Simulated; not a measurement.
Start from YN in the rock salt structure (space group Fm-3m, No. 225; a = 4.906 Å). Axes: x, y, z lie along the cube axes.

All numbers come from an electronic-structure code, PBE, PAW, cutoff 420 eV, without spin-orbit coupling.

Now apply this change: an isotropic linear strain of −2.00 %; the atoms relax in the strained cell.

Problem. Predict the stress tensor and what it implies for the stiffness.

Solution. Stress of the strained cell less that of the base (GPa, compression positive):
```
  10.97    0.00    0.00
   0.00   10.97    0.00
   0.00    0.00   10.97
```

Then B = −ΔP/(ΔV/V₀) with ΔV/V₀ = -0.0588 gives secant stiffness values (nonlinear terms included at this strain): B ≈ 186 GPa.

As a check, the harmonic strain energy −½ V₀ Δσ:ε is 30 meV/atom; the computed energy rise is 28 meV/atom.

No phonon test of stability was made.
